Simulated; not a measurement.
# A computed series for ZnS: pressure series

Start from ZnS (space group R3m, No. 160).

```xyz
8
Lattice="1.8925 1.0926 12.3921 -1.8925 1.0926 12.3921 0.0000 -2.1853 12.3921" Properties=species:S:1:pos:R:3 pbc="T T T"
Zn     0.0000     0.0000    15.4899
Zn     0.0000     0.0000     0.0051
Zn     0.0000     0.0000    21.6911
Zn     0.0000     0.0000    30.9798
S      0.0000     0.0000    24.0138
S      0.0000     0.0000    33.3032
S      0.0000     0.0000    17.8091
S      0.0000     0.0000     2.3237
```

Cell and atoms are relaxed at each pressure.

All numbers come from an electronic-structure code, PBEsol, PAW, cutoff 420 eV, spin-orbit coupling left out.

```json
[
 {"change": "base", "electron mass": "0.16 mₑ along c, 0.17 mₑ across (at Γ)", "band gap": "2.12 eV", "lattice parameter a": "3.785 Å"},
 {"change": "pressure 0.3 GPa", "electron mass": "0.16 mₑ along c, 0.17 mₑ across (at Γ)", "band gap": "2.13 eV", "lattice parameter a": "3.780 Å"},
 {"change": "pressure 0.7 GPa", "electron mass": "0.16 mₑ along c, 0.17 mₑ across (at Γ)", "band gap": "2.16 eV", "lattice parameter a": "___"},
 {"change": "pressure 1.5 GPa", "electron mass": "0.16 mₑ along c, 0.18 mₑ across (at Γ)", "band gap": "2.20 eV", "lattice parameter a": "___"}
]
```

Q: What belongs in the blanks?

A: 
- pressure 0.7 GPa, lattice parameter a: 3.774 Å
- pressure 1.5 GPa, lattice parameter a: 3.761 Å

Load acts through the strain it causes; cell and atoms are relaxed under it. Masses are band curvatures over ±0.01 Å⁻¹ around the edge. No phonon test of stability was made. This is not the structure that ZnS has at room temperature and ambient pressure.
